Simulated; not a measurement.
Start from BaF$_{2}$ in the fluorite structure (space group Fm-3m, No. 225; a = 6.1374 Å).

Now apply this change: a fraction x = 0.5 of the Ba sites is given to Ca, ordered in a cell of 6 atoms (starting symmetry R-3m) and fully relaxed.

The other end (x = 1) is CaF2 in the fluorite structure (space group Fm-3m, No. 225): 13.27 Å³/atom, gap 7.25 eV (both with PBEsol, which underestimates the gap).

Levels (PAW): PBEsol (420 eV, spin-orbit coupling left out); r2SCAN (500 eV, no spin-orbit coupling); HSE06 (420 eV, without spin-orbit coupling).

One geometry, relaxed with PBEsol, under each level:

| level | band gap | pressure |
|---|---|---|
| PBEsol | 6.53 eV | -0.01 GPa |
| r2SCAN | 7.30 eV | 1.48 GPa |
| HSE06 | 8.67 eV | – |

Single points use the geometry relaxed with PBEsol. Their cutoffs differ, which shifts pressures a little. The hybrid gap comes from the SCF mesh plus the semilocal run's edge points and a few special points and is an upper bound. Each cell is one ordered arrangement of few atoms, which overstates ordering effects compared with a random alloy. No phonon test of stability was made.
